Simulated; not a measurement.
Worked example: self-consistent single point of CoSn (P6/mmm, 6 atoms in the cell) in the unnamed code.

Computed with PBE with spin-orbit coupling, PAW files (plane waves; the unnamed code).

```xyz
6
Lattice="5.2476 0.0000 0.0000 -2.6238 4.5446 0.0000 0.0000 0.0000 4.1888" Properties=species:S:1:pos:R:3 pbc="T T T"
Co    -1.3119     2.2723     0.0000
Co     2.6238     0.0000     0.0000
Co     1.3119     2.2723     0.0000
Sn     2.6238     1.5149     2.0944
Sn     0.0000     3.0297     2.0944
Sn     0.0000     0.0000     0.0000
```

Reference input (self-consistent single point, DFT, PBE, plane waves, PAW files): basis.ecutwfc = 420 eV; kpoints.mp_grid.grid = 6 6 7; hamiltonian.xc = pbe; hamiltonian.pseudopotentials = {kind: paw} (the program's default PAW files); scf.occupations.method = fermi_dirac; scf.occupations.width = 0.1 eV. This run's input differs from it in these lines:

Unnamed-code input:
```diff
@@ -21,3 +21,6 @@
     paw: { folder: ./paw }
-    kind: paw
+    kind: paw_fr
+magnetization:
+  noncollinear: true
+  spin_orbit: true
 scf:
```

Output, abridged:

```
SCF iter   1: F=—  HF=-33467.035073 eV  |F-HF|=—  |Δ(HF+E_count)|=         —  Δρ=2.41e-1  dr2=6.34e1  dr2_m=0.00e0 (ungated)  ethr=3.10e-3  |M|=0.00e0 ∫|m|=0.00e0 μB  |m|>n=0.0e0 m-floor=0.0e0 τ_xc=0.0e0  β_m=0.30  ⟨swp⟩=6.2  Hψ=7187  notcnv=0  defer=92
all-band conjugate gradients solve this SCF's bands
preconditioner: auto → Kerker (q_TF=auto, 2.696 Å⁻¹)
spin=Noncollinear: Kerker preconditioning applied to the charge; magnetization (m_x, m_y, m_z) channels mix plain (no charge-response kernel on spin).
   [... lines left out ...]
SCF iter  11: F=—  HF=-33459.071261 eV  |F-HF|=—  |Δ(HF+E_count)|=   5.58e-5  Δρ=1.30e-5  dr2=1.85e-7  dr2_m=0.00e0 (ungated)  ethr=3.77e-9  |M|=0.00e0 ∫|m|=0.00e0 μB  |m|>n=0.0e0 m-floor=0.0e0 τ_xc=0.0e0  β_m=0.99  ⟨swp⟩=2.0  Hψ=2143  notcnv=0  defer=154
SCF iter  12: F=-33459.071261 eV  HF=-33459.071261 eV  |F-HF|=2.26e-8  |Δ(HF+E_count)|=   4.66e-8  Δρ=6.98e-6  dr2=3.19e-8  dr2_m=0.00e0 (ungated)  ethr=1.08e-10  |M|=0.00e0 ∫|m|=0.00e0 μB  |m|>n=0.0e0 m-floor=0.0e0 τ_xc=0.0e0  ⟨swp⟩=11.6  Hψ=7271  notcnv=0
SCF 1 converged in 12 iterations: F = -33459.071261 eV  dr2 = 3.19e-8
Magnetization: |M| = 0.0000 μB,  M = (+0.0000, +0.0000, +0.0000) μB
Absolute magnetization: 0.0000 μB (∫|m|)
  site 0: m = (+0.0000, +0.0000, +0.0000) μB, |m| = 0.0000 μB  (R = 1.07 Å)
  site 1: m = (+0.0000, +0.0000, +0.0000) μB, |m| = 0.0000 μB  (R = 1.07 Å)
  site 2: m = (+0.0000, +0.0000, +0.0000) μB, |m| = 0.0000 μB  (R = 1.07 Å)
  site 3: m = (+0.0000, +0.0000, +0.0000) μB, |m| = 0.0000 μB  (R = 1.07 Å)
  site 4: m = (+0.0000, +0.0000, +0.0000) μB, |m| = 0.0000 μB  (R = 1.07 Å)
  site 5: m = (+0.0000, +0.0000, +0.0000) μB, |m| = 0.0000 μB  (R = 1.08 Å)
Free energy (F): -33459.071261 eV
Internal energy: -33458.940156 eV  (E = F + TS)
E sigma→0 (E₀):  -33459.005708 eV
Entropy (-TS):   -0.131105 eV (-21.851 meV/atom)
Fermi energy:    15.255567 eV
   [... lines left out ...]
  atom   1  Co     0.00000000    -0.00000000     0.00000000
   [... zero for the other atoms too ...]
--- Stress (GPa, compression-positive) ---
        3.653357      -0.000000       0.000000
        0.000000       3.653357       0.000000
        0.000000       0.000000       4.535755
  P = ⅓ Tr σ = 3.9475 GPa (39.475 kbar)
  The stress holds the Pulay correction. Without it, at fixed plane waves, as pw.x and ABINIT print it: P = 3.8638 GPa
```

The run converged in 12 iterations. Against the reference run the pressure hardly changes (3.98 to 3.95 GPa).

The starting cell comes from a database of computed structures (which also holds hypothetical and non-ambient phases and stackings), without a prior relaxation at this level. Its lattice was rescaled by a random factor within 2.5 % of one. With a pressure of about 4 GPa the cell is away from its equilibrium volume at this level. The unnamed code's pressure includes its estimate of the finite-basis (Pulay) stress.

Cost on one core of a shared machine: roughly 30 s.
